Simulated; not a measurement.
Starting structure for the (100) surface of silicon, 1 pair of surface atoms bonded, Ge on one of 2 atoms under the surface, H on every dangling bond (bottom of the slab: built like the top, H on every dangling bond, free).

```
CELL_PARAMETERS angstrom
      7.73575     0.00000     0.00000
      0.00000     3.86787     0.00000
      0.00000     0.00000    31.50000
ATOMIC_POSITIONS crystal
  Si 0.35077 0.00000 0.30464
  Si 0.64923 0.00000 0.30464
  Si 0.25000 0.50000 0.34806
  Si 0.75000 0.50000 0.34806
  Si 0.50000 0.50000 0.39147
  Si 0.00000 0.50000 0.39147
  Si 0.50000 0.00000 0.43488
  Si 0.00000 0.00000 0.43488
  Si 0.75000 0.00000 0.47829
  Si 0.25000 0.00000 0.47829
  Si 0.75000 0.50000 0.52171
  Si 0.25000 0.50000 0.52171
  Si 0.00000 0.50000 0.56512
  Si 0.50000 0.50000 0.56512
  Si 0.00000 0.00000 0.60853
  Si 0.50000 0.00000 0.60853
  Ge 0.25000 0.00000 0.65194
  Si 0.75000 0.00000 0.65194
  Si 0.35077 0.50000 0.69536
  Si 0.64923 0.50000 0.69536
  H  0.29793 0.00000 0.25949
  H  0.70207 0.00000 0.25949
  H  0.29793 0.50000 0.74051
  H  0.70207 0.50000 0.74051
```

Calculation: PBE (plane waves to 420 eV, PAW).

Slab: 24 atoms, 15.2 Å thick at the start with caps and adatoms; k 4x7x1, smearing 0.025 eV, dipole-corrected; 4 atoms held, the rest relaxed; held to the start's symmetry, so lower structures may exist; no spin, no spin-orbit, no U. Held atoms (counted from 1): 9, 10, 11, 12.

### Question
Which atoms move most when this structure relaxes, how far, and what energy is gained?

### Answer
the energy falls by 0.93 eV. In PBE it lies 0.01 eV a 1x1 cell over the lowest computed structure of the same composition (1 pair of surface atoms bonded, Ge on one of 2 atoms of the third shell, H on every dangling bond). Moves over a fifth of the largest (Å, atoms counted from 1):

```tsv
atom	Δx	Δy	Δz
H24	0.23	0.00	-0.16
H22	0.16	0.00	0.16
H21	-0.16	0.00	0.16
Si1	-0.05	0.00	0.15
Si2	0.05	0.00	0.15
Si20	0.08	0.00	-0.13
H23	-0.11	0.00	-0.08
Si5	0.00	0.00	0.11
Si6	0.00	0.00	-0.11
Si15	-0.03	0.00	0.10
Si16	0.01	0.00	-0.11
Si3	0.10	0.00	-0.01
Si4	-0.10	0.00	-0.01
Ge17	0.08	0.00	0.06
Si18	-0.10	0.00	0.01
Si19	-0.01	0.00	-0.07
Si7	0.00	0.00	0.06
Si8	0.00	0.00	-0.06
Si13	0.00	0.00	0.06
Si14	0.00	0.00	-0.06
```

Path of the relaxation:

| step | E − E_final (eV) | largest force component (eV/Å) |
|---|---|---|
| 1 | 0.926 | 1.601 |
| 2 | 0.041 | 0.267 |
| 3 | 0.002 | 0.061 |
| 4 | 0.000 | 0.024 |
